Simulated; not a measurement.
**Ba: response to strain**

Start from Ba in the bcc (W type) structure (space group Im-3m, No. 229; a = 4.882 Å; relaxed with 0.1 eV smearing).

Strains are applied to the cell and any free atomic positions relax.

Computed with an electronic-structure code, PBEsol, PAW, cutoff 420 eV, spin-orbit coupling left out.

Notes on the quantities. energy relative to the base: free energy F.

| isotropic strain (%) | energy relative to the base (meV/atom) |
|---|---|
| -3 | 14.4 |
| -2 | 6.3 |
| -1.5 | ? |
| -1 | 1.6 |
| 0 | 0.0 |
| 1.5 | 3.1 |
| 2 | 5.6 |
| 2.5 | 8.7 |
| 3 | 12.5 |

Problem. Fit ΔE = Aε² + Bε³ (ε in %) to the rows shown and predict the withheld row.

Solution. Least squares on the printed values gives A = 1.49 and B = -0.037 meV/atom (largest residual 0.1 meV/atom); this predicts 3.5 meV/atom, and the run gives 3.6 meV/atom, in agreement.

No phonon test of stability was made.
